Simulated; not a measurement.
Defect migration in NbP (I4_1md): P vacancy, neutral cell. The step: a nearby P atom hops onto the vacant site; the atom moves 3.22 Å along (-0.48, 0.00, 0.24) of the unit cell; the moving atom starts with neighbours 2 Nb at 2.53, 2 Nb at 2.55, 2 Nb at 2.57; P at 3.28 Å and ends with 2 Nb at 2.53, Nb at 2.55, 2 Nb at 2.56, Nb at 2.59; 2 P at 3.28 Å. A PBE band (plane-wave PAW, a 2×2×2 k-point mesh shifted by half a step, 48 host sites, 69 SCF runs with any check of the saddle's order, static, no finite-size correction) gives a forward barrier of 2.07 eV. The program found a first-order saddle point. Forms of the defect that were not tried may lie lower.

Single points at the band's start and saddle point can refine it. Rough cost of one point, in units of the band's mean SCF on the same machine:

```
Level                                                          Cost of one point
-------------------------------------------------------------  -----------------
PBE, a 3×4×3 k-point mesh shifted by half a step                         about 4
r2SCAN at 500 eV, a 2×2×2 k-point mesh shifted by half a step            about 3
```

### Question
Which of these move the barrier by more than 0.1 eV, and how far does each move it?

### Answer
PBE, a 3×4×3 k-point mesh shifted by half a step: -0.14 eV; r2SCAN at 500 eV, a 2×2×2 k-point mesh shifted by half a step: +0.18 eV. Each functional is compared with PBE at the same k-points.

The program is a code for electronic structure.
